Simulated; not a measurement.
Response to strain in InAs

Consider InAs in the zinc blende structure (space group F-43m, No. 216; a = 6.087 Å). Axes: x, y, z lie along the cube axes.

Strains are applied to the cell and any free atomic positions relax.

Levels (PAW, earlier PAW set): PBEsol (420 eV, no spin-orbit coupling); PBEsol+SOC (420 eV, spin-orbit coupling included); r2SCAN (500 eV, no SOC); HSE06 (420 eV, scalar-relativistic without spin-orbit coupling); HSE06+SOC (420 eV, spin-orbit coupling included).

Band gaps by level, all at the geometries relaxed with PBEsol:

| case | PBEsol | HSE06 | PBEsol+SOC | HSE06+SOC | r2SCAN |
|---|---|---|---|---|---|
| base | zero | – | zero | – | 0.14 eV |
| isotropic strain +1.71 % | zero | – | zero | – | zero |
| uniaxial strain ε_xx = −0.62 % | zero | 0.44 eV | zero | 0.32 eV | – |
| strain tensor (xx, yy, zz, yz, xz, xy) = (+1.82, −0.22, −0.76, −0.46, −1.28, −0.69) % | zero | [?] | – | [?] | [?] |

Question: Complete the table.

Answer: 
- strain tensor (xx, yy, zz, yz, xz, xy) = (+1.82, −0.22, −0.76, −0.46, −1.28, −0.69) %, HSE06: 0.26 eV
- strain tensor (xx, yy, zz, yz, xz, xy) = (+1.82, −0.22, −0.76, −0.46, −1.28, −0.69) %, HSE06+SOC: 0.19 eV
- strain tensor (xx, yy, zz, yz, xz, xy) = (+1.82, −0.22, −0.76, −0.46, −1.28, −0.69) %, r2SCAN: 0.07 eV

Single points use the geometry relaxed with PBEsol. The hybrid gap comes from the SCF mesh plus the semilocal run's edge points and a few special points and is an upper bound. The mesh was chosen for an insulator and is coarse for the gapless case. Differences between runs with and without spin-orbit coupling are approximate. Whether these cells are dynamically stable was not tested. The runs without spin-orbit coupling are not spin-polarised. Gaps under 0.05 eV, about the width of the smearing, are given as zero. A zero or small gap of InAs can be the functional's error rather than a property of the material.
